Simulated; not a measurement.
A run: Bi with a change (uniaxial strain ε_yy = +0.83 %); r2SCAN+rVV10 (PAW; 500 eV plane waves; no SOC), earlier PAW set.

Input:

Input:
```yaml
crystal:
  lattice:
    - [2.2601375451, 1.3157216155, 4.0161062204]
    - [-2.2601375451, 1.3157216155, 4.0161062204]
    - [0, -2.6314432311, 4.0161062204]
  atoms:
    - { symbol: Bi, position: [0.2336496692, 0.2336496692, 0.2336496692] }
    - { symbol: Bi, position: [0.7663503308, 0.7663503308, 0.7663503308] }
basis: { ecutwfc: 500, ecutrho_ratio: 4, xc_grid: 4, fft_grid_basis: typed }
kpoints: { mp_grid: { grid: [16, 16, 16] } }
hamiltonian:
  xc: r2scan
  dispersion: rvv10
  pseudopotentials: { paw: { folder: ./paw }, kind: paw }
scf: { occupations: { method: fermi_dirac, width: 0.1 }, convergence: { dr2_threshold: 0.0000000002 } }
relax: { f_tol: 0.005, max_steps: 50 }
output: { forces: true, stress: true }
checkpoint: { write: state.ck, write_every: 1000 }
```

Output (explanatory and most iteration lines left out):

```
Relaxation: its limit of steps is 50 (relax.max_steps)
Pseudopotential: Bi, paw, valence charge 15
Crystal: 2 atoms, lattice volume = 71.656 Å³
Basis set: ecut = 500 eV, 1819 PW (Γ), exchange–correlation on 144×144×144 points (64 copies of the dense FFT grid, shifted against one another)
Bands: 19, of which v1, the nominal top of the filled ones, is band 15 counted from 1 (14 counted from 0)
Symmetry: 4 space group operations
Space group: C2/m (ITA 12), of the structure as read, at distance tolerance 4.2e-5 Å
k-points: 1098 of 4096
Functional: x = r2scan, c = r2scan + rvv10(b = 11.95, C = 0.0093); τ floored in thin density (d = 2e-4 eV/Å³)
SCF iter   1: F=—  HF=-24819.964476 eV  |F-HF|=—  |Δ(HF+E_count)|=         —  Δρ=1.20e-2  dr2=7.88e-2  dr2_τ=3.50e-3  ethr=2.59e-4  ⟨swp⟩=1.0  Hψ=135339  notcnv=0
SCF iter   2: F=—  HF=-24820.008928 eV  |F-HF|=—  |Δ(HF+E_count)|=   4.45e-2  Δρ=8.37e-3  dr2=4.08e-2  dr2_τ=5.57e-4  ethr=2.59e-4  ⟨swp⟩=2.0  Hψ=23932  notcnv=0
SCF 1 converged in 9 iterations: F = -24820.024378 eV  dr2 = 9.85e-11
relax step   1: F+E_penalty+E_count = -24820.02437753 eV  Δ(F+E_penalty+E_count) = +0.000e0 eV  max|allowed force component| = 3.261e-2 eV/Å  Δτ_max = 0.0000 Å  (9 SCF iters, accepted)
Crystal: 2 atoms, lattice volume = 71.656 Å³
SCF iter   1: F=—  HF=-24820.022725 eV  |F-HF|=—  |Δ(HF+E_count)|=         —  Δρ=2.09e-4  dr2=2.10e-5  dr2_τ=1.46e-3  ethr=7.24e-8  ⟨swp⟩=3.1  Hψ=82269  notcnv=0
SCF iter   2: F=—  HF=-24820.024563 eV  |F-HF|=—  |Δ(HF+E_count)|=   1.84e-3  Δρ=1.87e-4  dr2=2.23e-5  dr2_τ=3.81e-7  ethr=6.99e-8  ⟨swp⟩=2.9  Hψ=39135  notcnv=0
SCF 2 converged in 9 iterations: F = -24820.024568 eV  dr2 = 1.06e-11
relax step   2: F+E_penalty+E_count = -24820.02456800 eV  Δ(F+E_penalty+E_count) = -1.905e-4 eV  max|allowed force component| = 1.734e-2 eV/Å  Δτ_max = 0.0067 Å  (9 SCF iters, accepted)
Crystal: 2 atoms, lattice volume = 71.656 Å³
SCF iter   1: F=—  HF=-24820.024479 eV  |F-HF|=—  |Δ(HF+E_count)|=         —  Δρ=5.55e-5  dr2=1.42e-6  dr2_τ=9.85e-5  ethr=4.71e-8  ⟨swp⟩=3.6  Hψ=62633  notcnv=0
SCF iter   2: F=—  HF=-24820.024603 eV  |F-HF|=—  |Δ(HF+E_count)|=   1.24e-4  Δρ=4.84e-5  dr2=1.66e-6  dr2_τ=2.52e-8  ethr=4.73e-9  ⟨swp⟩=2.3  Hψ=47028  notcnv=0
SCF 3 converged in 7 iterations: F = -24820.024604 eV  dr2 = 8.13e-11
relax step   3: F+E_penalty+E_count = -24820.02460365 eV  Δ(F+E_penalty+E_count) = -3.565e-5 eV  max|allowed force component| = 3.026e-3 eV/Å  Δτ_max = 0.0017 Å  (7 SCF iters, accepted)
Crystal: 2 atoms, lattice volume = 71.656 Å³
SCF iter   1: F=—  HF=-24820.024604 eV  |F-HF|=—  |Δ(HF+E_count)|=         —  Δρ=3.00e-7  dr2=8.13e-11  dr2_τ=5.47e-13  ethr=1.00e-12  ⟨swp⟩=2.0  Hψ=116752  notcnv=0
SCF iter   2: F=-24820.024604 eV  HF=-24820.024604 eV  |F-HF|=2.91e-11  |Δ(HF+E_count)|=  3.27e-11  Δρ=1.85e-7  dr2=3.30e-11  dr2_τ=2.49e-13  ethr=1.00e-12  ⟨swp⟩=3.8  Hψ=60162  notcnv=0
SCF 4 converged in 2 iterations: F = -24820.024604 eV  dr2 = 3.30e-11
SCF converged after 2 iterations
Free energy (F): -24820.024604 eV
Internal energy: -24820.015607 eV  (E = F + TS)
E sigma→0 (E₀):  -24820.020105 eV
Entropy (-TS):   -0.008996 eV (-4.498 meV/atom)
Fermi energy:    9.477847 eV
--- Forces (eV/Å), atoms counted from 1 ---
  atom   1  Bi     0.00000000    -0.00302688     0.00182844
  atom   2  Bi     0.00000000     0.00302688    -0.00182844
--- Stress (GPa, compression-positive) ---
       -0.215089       0.000000       0.000000
        0.000000      -0.618681      -0.082260
        0.000000      -0.082260      -0.178044
  P = ⅓ Tr σ = -0.3373 GPa (-3.373 kbar)
--- Relaxed structure (3 steps of the walk, 3 accepted, 0 SCFs on fresh bases) ---
  atoms:
    - { symbol: Bi, position: [0.23280197487001758, 0.23280197487001758, 0.23438435459679932] }
    - { symbol: Bi, position: [0.7671980251299827, 0.7671980251299827, 0.7656156454032007] }
```

With Bi present, leaving out spin-orbit coupling can change the band edges. Whether these cells are dynamically stable was not tested. The cell was made from Bi in the A7 type structure (space group R-3m, No. 166; layered) by this change: uniaxial strain ε_yy = +0.83 %.
